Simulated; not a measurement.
# MgSnN2 (Pna2₁, No. 33, 16 atoms in the cell; start mp-1029791)

Method: PBEsol (PAW).

Settings: plane-wave cutoff 500 eV, 8×6×8 k mesh (along the axes of the cell as run), gaussian smearing 0.02 eV, scalar-relativistic PAW data made under PBE.

Cell (relaxed at this level):

```cif
data_Mg4N8Sn4
_chemical_formula_sum 'Mg4 Sn4 N8'
_space_group_name_H-M_alt 'P 1'
_space_group_IT_number 1
_cell_length_a 5.91173
_cell_length_b 6.88509
_cell_length_c 5.47727
_cell_angle_alpha 90.000
_cell_angle_beta 90.000
_cell_angle_gamma 90.000
loop_
_space_group_symop_operation_xyz
  'x, y, z'
loop_
_atom_site_label
_atom_site_type_symbol
_atom_site_fract_x
_atom_site_fract_y
_atom_site_fract_z
_atom_site_occupancy
Mg1 Mg 0.58322 0.87549 0.99291 1
Mg2 Mg 0.41678 0.12451 0.49291 1
Mg3 Mg 0.91678 0.37549 0.49291 1
Mg4 Mg 0.08322 0.62451 0.99291 1
Sn1 Sn 0.58317 0.37425 0.99574 1
Sn2 Sn 0.41683 0.62575 0.49574 1
Sn3 Sn 0.91683 0.87425 0.49574 1
Sn4 Sn 0.08317 0.12575 0.99574 1
N1 N 0.57858 0.37781 0.37511 1
N2 N 0.42142 0.62219 0.87511 1
N3 N 0.92142 0.87781 0.87511 1
N4 N 0.07858 0.12219 0.37511 1
N5 N 0.58513 0.87255 0.37723 1
N6 N 0.41487 0.12745 0.87723 1
N7 N 0.91487 0.37255 0.87723 1
N8 N 0.08513 0.62745 0.37723 1
```

```
Item                           Result
--------  ---------------------------
band gap  1.12 eV (on the SCF k mesh)
```

Note: the relaxation could not lower the start's symmetry, so the cell can be a saddle point above a distorted one.

Spin–orbit coupling is not included.

The computed numbers hold no vibrational or temperature effects.

Cost on a shared machine: around 17 core-minutes (rough).

A start named mp-… is a Materials Project structure, which need not be a measured phase.
